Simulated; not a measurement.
## (Ga,Tl)Sb: Ga5Tl3Sb8

A 16-atom cell of (Ga,Tl)Sb started in the zinc blende structure, site fractions Ga 0.625, Tl 0.375, short-range order -0.07 among the nearest mixed sites of the first mixed sublattice (0 is random, a negative value favours unlike neighbours), space group R3m at the end, an ordered arrangement that its symmetry holds.

Computed with PBE (plane waves to 420 eV, PAW). Spin–orbit coupling is left out; with elements this heavy it can move edges by tenths of an eV. Its k-point mesh 4×4×4, Fermi–Dirac width 0.01 eV.

| Item | Value |
|---|---|
| volume per atom | 33.28 Å³ |
| Ga–Sb bonds (within 1.22 times the sum of covalent radii) | 2.736 Å on average, from 2.656 to 2.791 (20) |
| Sb–Tl bonds (within 1.22 times the sum of covalent radii) | 2.875 Å on average, from 2.852 to 2.895 (12) |
| PBE gap over the mesh and listed points off it | closed or nearly so |

```xyz
16
Lattice="-0.0192 6.4430 6.4430 6.4238 0.0000 6.4238 6.4238 6.4238 0.0000" Properties=species:S:1:pos:R:3 pbc="T T T"
Tl     0.0185    -0.0185    -0.0049
Ga     3.2061     3.2177     0.0058
Tl     3.2168    -0.0185     3.1934
Tl     6.4423     3.2070     3.1934
Ga    -0.0122     3.2193     3.2241
Ga     3.2045     6.4360     3.2241
Ga     3.2021     3.2217     6.4336
Ga     6.4116     6.4360     6.4312
Sb     1.5977     1.7591     1.6142
Sb     4.6647     4.8261     1.6142
Sb     4.7358     1.6880     4.8999
Sb     8.0215     4.8261     4.9710
Sb     1.6659     4.7579     4.7572
Sb     4.7985     8.0490     4.8372
Sb     4.8784     4.7579     7.9698
Sb     8.0897     7.9691     7.9698
```
